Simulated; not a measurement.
Functionals compared on the (100) surface of rock-salt TiN, clean 1x1 (bottom of the slab: a bare face, its two planes held), in the program (plane waves, PAW). The structure was relaxed with PBE; the other rows are single points on it. Cutoff 420 eV (500 eV for r2SCAN).

Slab: 12 atoms, 10.6 Å thick at the start with caps and adatoms (thin: gaps and levels are the slab's own); k 12x12x1, smearing 0.1 eV, dipole-corrected; 4 atoms held, the rest relaxed; symmetry of the start imposed; no spin, no spin-orbit, no U. These notes are the PBE run's.

```tsv
functional	work function of the top face (eV)	rough cost of the single point
PBE	2.94	–
LDA	3.36	roughly 21 core-seconds
PBEsol	3.04	about 21 core-seconds (a rough figure)
RPBE	2.75	around 20 core-seconds (rough)
r2SCAN	[?]	about 50 core-seconds (a rough figure)
```

**Question.** What belongs in the gaps?

**Answer.** 
- r2SCAN, work function of the top face (eV): 2.85

The program is a code for electronic structure.
